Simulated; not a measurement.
**Cu on the 1x1 (110) surface of bcc W, one in a 2x2 cell, started at the site 'top W'**

Method: PBE (plane waves to 420 eV, PAW).

Model: 17-atom slab, 6.6 Å thick at the start under the adsorbate (thin: gaps and levels are the slab's own), 6x6x1 mesh, Fermi-Dirac 0.1 eV, dipole correction, 8 atoms held, the rest relaxed; held to the start's symmetry, so lower structures may exist; no spin, no spin-orbit, no U, no dispersion correction. At the end it still sits on top of one W, its only close neighbour. In PBE this state lies 0.85 eV over the lowest of the starts that converged ('hollow W-W-W').

```yaml
adsorption energy against an atom of fcc Cu: 0.94 eV
work_function_of_the_top_face: 3.85 eV
change_of_the_work_function: -0.97 eV
change_of_the_step_from_the_bottom_to_the_top_vacuum_level_against_the_clean_slab: -0.95 eV
height of the binding atom over the mean of the host atoms within 0.3 Å of the top one: 2.339 Å
nearest_host_atoms_of_the_binding_atom: W at 2.37 Å, W at 3.60 Å, W at 3.60 Å
largest_move_of_a_host_atom: 0.05 Å
cost: very roughly 8 core-minutes
```

A negative adsorption energy means that the adsorbate is more stable on the surface than in its reference.
